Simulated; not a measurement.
Surface energy of the (110) surface of zinc-blende CdS (a metastable polymorph) in its 1x1 cell (cut with top plane Cd + S, bottom plane Cd + S), outermost plane spacing 2.10 Å in the ideal cut, worked from total energies, which count from the potentials' own zero.

Level of theory: PBEsol, at the PBE geometry (plane waves to 420 eV, PAW).

Slab: 14 atoms, Cd7S7, 12.6 Å thick at the start; k 6x5x1, smearing 0.025 eV, dipole-corrected; single point; on the structure that PBE left under its start's symmetry; no spin, no spin-orbit, no U.

```csv
quantity,value
"slab, Cd7S7",-63490.0897 eV
"bulk cell, CdS, on the slab's in-plane mesh",-9070.1980 eV
area of one face,24.836 Å²
```

**Question.** What surface energy follows, as the mean over the slab's two faces?

**Answer.** the slab holds N = 7 bulk cells, so E(slab) − N·E(bulk) = 1.296 eV. Divided by 2A = 49.67 Å² this is 26.1 meV/Å², and with 1 eV/Å² = 16.02 J/m², γ = 0.42 J/m².
